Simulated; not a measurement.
## Effect of Al → Sc on TiAl

The reference is TiAl (space group P4/mmm, No. 123; a = 2.797 Å, c = 4.032 Å).

The change: Sc takes the place of Al on all its sites; the structure is relaxed again.

Level of theory: PBEsol (PAW, without spin-orbit coupling). Γ-centred 15×15×11 mesh, Fermi–Dirac width 0.05 eV, for the changed cell.

The volume per atom rises by 3.86 Å³ (15.78 Å³ → 19.64 Å³) and the density shrinks by 0.015 g/cm³ to 3.92 g/cm³. The lattice parameter a grows by 21.2 pm, from 279.7 pm to 300.9 pm and the c/a ratio is nearly the same (1.442 against 1.441). The space group stays P4/mmm (No. 123) and the shortest interatomic distance rises by 21.2 pm (279.7 pm → 300.9 pm). The band gap is still zero.

Final structure:

```
CELL_PARAMETERS angstrom
      3.00935     0.00000     0.00000
      0.00000     3.00935     0.00000
      0.00000     0.00000     4.33718
ATOMIC_POSITIONS crystal
  Sc 0.50000 0.50000 0.50000
  Ti 0.00000 0.00000 0.00000
```

Stability against distortions was not tested. As relaxed here, ScTi is a hypothetical phase, not in the database extracts checked. All final runs are without spin polarisation. An odd electron count without spin: ScTi and TiAl. ScTi has a high density of states at the Fermi level and may be magnetic at this level.
